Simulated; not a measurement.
Start of a relaxation of (Al,Ga,In)As alloy cell Al6Ga3In7As16 (zinc blende start), prepared with a machine-learned potential:

```xyz
32
Lattice="-5.9376 5.9369 5.9376 5.9372 -5.9376 5.9379 5.9378 5.9379 -5.9383" Properties=species:S:1:pos:R:3 pbc="T T T"
Ga     5.9325     2.9166    -2.9421
Al     5.9267     0.0593    -0.0311
In     5.9352    -2.9193     3.0181
Al     2.9037     5.9156    -2.9841
In    -0.0187     0.0198     0.0275
Al     2.9928     2.9637    -0.0610
Ga     2.9560    -0.0146     2.9771
In     5.9274     2.9302     2.9236
Ga     2.9626    -2.9649     5.9568
Al     0.0212     5.9177     0.0188
In     0.0050     3.0110     2.9329
Al     2.9402     5.9419     2.9559
In     0.0130    -0.0600     5.9210
In     2.9870     2.9886     5.9195
Al    -2.8607     5.9591     2.9845
In    -2.9927     2.9543     5.9975
As     1.5590    -1.5872     4.3698
As     7.4910     1.3964     1.3966
As     1.5643     4.5344    -1.3830
As    -1.5676     1.4090     4.3624
As     1.6549     1.5110     1.4717
As     4.2776     4.4483     1.4829
As     4.4784     1.3141     4.4717
As    -4.3748     4.5330     4.3597
As    -1.5518     4.5382     1.3897
As     1.3816     7.3295     1.5573
As     1.4640     4.6229     4.4658
As     4.2887    -4.4520     4.4442
As     1.5579     1.4067     7.5161
As     4.4601     4.4427    -4.2725
As     4.4521     1.4954    -1.4655
As     4.4821    -1.3154     1.4642
```

All values below come from PBE (plane waves to 420 eV, PAW). Scalar-relativistic, without spin–orbit coupling. Its k-point mesh 3×3×3, Fermi–Dirac width 0.01 eV.

Held fixed: nothing of the cell; free forces relaxed under 0.03 eV/Å.

Q: What does it relax into, and how much energy is released?

A: The energy falls by 0.076 eV, and the end has space group P1.

```xyz
32
Lattice="-5.9292 5.9253 5.9271 5.9255 -5.9237 5.9219 5.9271 5.9216 -5.9255" Properties=species:S:1:pos:R:3 pbc="T T T"
Ga     5.9230     2.9136    -2.9173
Al     5.9329     0.0765    -0.0245
In     5.9334    -2.9126     3.0103
Al     2.9479     5.8973    -2.9532
In     0.0029     0.0249     0.0225
Al     2.9885     2.9705    -0.0072
Ga     3.0068    -0.0275     2.9524
In     5.9271     2.9176     2.9095
Ga     2.9385    -2.9720     5.8861
Al    -0.0090     5.8901     0.0200
In    -0.0012     3.0086     2.9085
Al     2.8673     5.9482     2.9691
In    -0.0068    -0.0746     5.9048
In     2.9854     2.9618     5.9475
Al    -2.8981     5.9480     2.9572
In    -2.9939     2.9600     5.9489
As     1.5502    -1.5715     4.3466
As     7.4962     1.3989     1.3964
As     1.5613     4.5184    -1.3691
As    -1.5416     1.4240     4.3595
As     1.6497     1.4997     1.4847
As     4.2659     4.4474     1.5135
As     4.4699     1.3331     4.4567
As    -4.3820     4.5237     4.3430
As    -1.5734     4.5043     1.3765
As     1.3576     7.3385     1.5408
As     1.4525     4.5788     4.4741
As     4.2977    -4.4466     4.4227
As     1.5233     1.4038     7.4893
As     4.4743     4.4316    -4.2708
As     4.4438     1.5003    -1.4606
As     4.4905    -1.3374     1.4426
```
